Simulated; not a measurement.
Effective masses and thermopower of C (I4_1/amd)

```
C
1.0
    0.00000     1.74563     1.78510
    1.74563     0.00000     1.78510
    1.74563     1.74563     0.00000
C
2
Direct
  0.00000   0.00000   0.00000
  0.25000   0.25000   0.25000
```

Computed with PBE, rigid bands, earlier PAW set (plane waves, scalar-relativistic). Condition of this run: biaxial stress in (001) of 22 GPa (compression positive) (the target of the relaxation). Geometry: cell and atoms relaxed with PBEsol, then loaded as said.

The band gap comes out as 3.93 eV and the electron conductivity mass (300 K, dilute) comes out as 0.50 (x), 0.50 (y), 0.30 (z) mₑ. The hole conductivity mass (300 K, dilute) is 0.51 (x), 0.51 (y), 0.31 (z) mₑ and the effective density of states N_c (300 K) comes out as 3.8e19 cm⁻³. The effective density of states N_v (300 K) comes out as 2.0e19 cm⁻³. The density-of-states mass, electrons is 1.31 mₑ and the density-of-states mass, holes comes out as 0.87 mₑ. The Seebeck coefficient, n-type 1e19 cm⁻³, 300 K is -331 μV/K and the best n-type power factor at 300 K for τ = 10 fs (best axis; densities from 1e16 to 1e21 cm⁻³ tried, whether or not they can be reached) comes out as 21 μW/(cm·K²) at 1e20 cm⁻³. The Seebeck coefficient, p-type 1e19 cm⁻³, 300 K is 276 μV/K and the best p-type power factor at 300 K for τ = 10 fs (best axis; densities from 1e16 to 1e21 cm⁻³ tried, whether or not they can be reached) is 9.1 μW/(cm·K²) at 3e19 cm⁻³.

Rigid bands; masses and Seebeck coefficients take one relaxation time τ for all states and one kind of carrier; polarons and phonon drag are left out. Spin-orbit coupling is left out. Geometry: cell and atoms relaxed with PBEsol.
